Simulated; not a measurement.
We look at the formation energy of Li4C23 (Pm-3n) from the elements. Reaction: 4 Li (bcc) + 23 C (graphite) → Li4C23 (Pm-3n). Negative: the products are lower in energy. The value is per atom of the solid.

Li4C23 (Pm-3n), 54 atoms in the cell; this is a structure built by hand that this text hasn't matched to a measured one, k-point mesh 5×5×5 on the run's own vectors.
```yaml
crystal:
  lattice:
    - [6.78989, 0.00000, 0.00000]
    - [0.00000, 6.78989, 0.00000]
    - [0.00000, 0.00000, 6.78989]
  atoms:
    - { symbol: Li, position: [0.00000, 0.00000, 0.00000] }
    - { symbol: Li, position: [0.50000, 0.50000, 0.50000] }
    - { symbol: Li, position: [0.25000, 0.50000, 0.00000] }
    - { symbol: Li, position: [0.75000, 0.50000, 0.00000] }
    - { symbol: Li, position: [0.00000, 0.25000, 0.50000] }
    - { symbol: Li, position: [0.00000, 0.75000, 0.50000] }
    - { symbol: Li, position: [0.50000, 0.00000, 0.25000] }
    - { symbol: Li, position: [0.50000, 0.00000, 0.75000] }
    - { symbol: C, position: [0.25000, 0.00000, 0.50000] }
    - { symbol: C, position: [0.75000, 0.00000, 0.50000] }
    - { symbol: C, position: [0.50000, 0.25000, 0.00000] }
    - { symbol: C, position: [0.50000, 0.75000, 0.00000] }
    - { symbol: C, position: [0.00000, 0.50000, 0.25000] }
    - { symbol: C, position: [0.00000, 0.50000, 0.75000] }
    - { symbol: C, position: [0.18543, 0.18543, 0.18543] }
    - { symbol: C, position: [0.81457, 0.81457, 0.18543] }
    - { symbol: C, position: [0.81457, 0.18543, 0.81457] }
    - { symbol: C, position: [0.18543, 0.81457, 0.81457] }
    - { symbol: C, position: [0.68543, 0.68543, 0.31457] }
    - { symbol: C, position: [0.31457, 0.31457, 0.31457] }
    - { symbol: C, position: [0.68543, 0.31457, 0.68543] }
    - { symbol: C, position: [0.31457, 0.68543, 0.68543] }
    - { symbol: C, position: [0.81457, 0.81457, 0.81457] }
    - { symbol: C, position: [0.18543, 0.18543, 0.81457] }
    - { symbol: C, position: [0.18543, 0.81457, 0.18543] }
    - { symbol: C, position: [0.81457, 0.18543, 0.18543] }
    - { symbol: C, position: [0.31457, 0.31457, 0.68543] }
    - { symbol: C, position: [0.68543, 0.68543, 0.68543] }
    - { symbol: C, position: [0.31457, 0.68543, 0.31457] }
    - { symbol: C, position: [0.68543, 0.31457, 0.31457] }
    - { symbol: C, position: [0.00000, 0.30483, 0.12083] }
    - { symbol: C, position: [0.00000, 0.69517, 0.12083] }
    - { symbol: C, position: [0.00000, 0.30483, 0.87917] }
    - { symbol: C, position: [0.00000, 0.69517, 0.87917] }
    - { symbol: C, position: [0.12083, 0.00000, 0.30483] }
    - { symbol: C, position: [0.12083, 0.00000, 0.69517] }
    - { symbol: C, position: [0.87917, 0.00000, 0.30483] }
    - { symbol: C, position: [0.87917, 0.00000, 0.69517] }
    - { symbol: C, position: [0.30483, 0.12083, 0.00000] }
    - { symbol: C, position: [0.69517, 0.12083, 0.00000] }
    - { symbol: C, position: [0.30483, 0.87917, 0.00000] }
    - { symbol: C, position: [0.69517, 0.87917, 0.00000] }
    - { symbol: C, position: [0.80483, 0.50000, 0.37917] }
    - { symbol: C, position: [0.19517, 0.50000, 0.37917] }
    - { symbol: C, position: [0.80483, 0.50000, 0.62083] }
    - { symbol: C, position: [0.19517, 0.50000, 0.62083] }
    - { symbol: C, position: [0.50000, 0.62083, 0.19517] }
    - { symbol: C, position: [0.50000, 0.62083, 0.80483] }
    - { symbol: C, position: [0.50000, 0.37917, 0.19517] }
    - { symbol: C, position: [0.50000, 0.37917, 0.80483] }
    - { symbol: C, position: [0.62083, 0.80483, 0.50000] }
    - { symbol: C, position: [0.62083, 0.19517, 0.50000] }
    - { symbol: C, position: [0.37917, 0.80483, 0.50000] }
    - { symbol: C, position: [0.37917, 0.19517, 0.50000] }
```

Li (bcc, Im-3m), 1 atom in the cell, k-point mesh 24×24×24 on the run's own vectors. Conventional cell: a = b = c = 3.322 Å, α = β = γ = 90.00°.

C (graphite, P6₃/mmc), 4 atoms in the cell, k-point mesh 18×18×6 on the run's own vectors. Conventional cell: a = b = 2.4650 Å, c = 6.7419 Å, α = β = 90.00°, γ = 120.00°.

All numbers come from an electronic-structure code, plane waves with PAW, the program's default PAW set, cutoff 420 eV, 500 eV for r2SCAN. The structures are at rest with PBE+D3(BJ); other levels are single points on them. Neutral cells; Fermi-Dirac smearing of at most 0.10 eV in the solids, energies taken to zero width. The lattices are those relaxed with PBE+D3(BJ), so at other levels the solids can be strained, which adds to the spread. Larger cells are relaxed from a start prepared with the learned potential CHGNet, on a coarser mesh till forces fall under 0.03 eV/Å, which some starts already meet. A dispersion term (D3(BJ), or D4 for r2SCAN) was computed beside these levels and is taken off wherever the name lacks it. Nuclei at rest; no vibrational terms. Cells are local rest points, mostly with their start's symmetry.

Task: What is the computed value (r2SCAN+D4)?

Result: 0.54 eV/atom, for 4 Li (bcc) + 23 C (graphite) → Li4C23 (Pm-3n).

Task: How does the value move with the functional?

Result: 
| Level | value (eV/atom) | less r2SCAN+D4 |
|---|---|---|
| PBE+D3(BJ) | 0.48 | -0.06 |
| r2SCAN | 0.56 | 0.02 |

The levels span 0.08 eV/atom, from PBE+D3(BJ) (0.48) to r2SCAN (0.56).
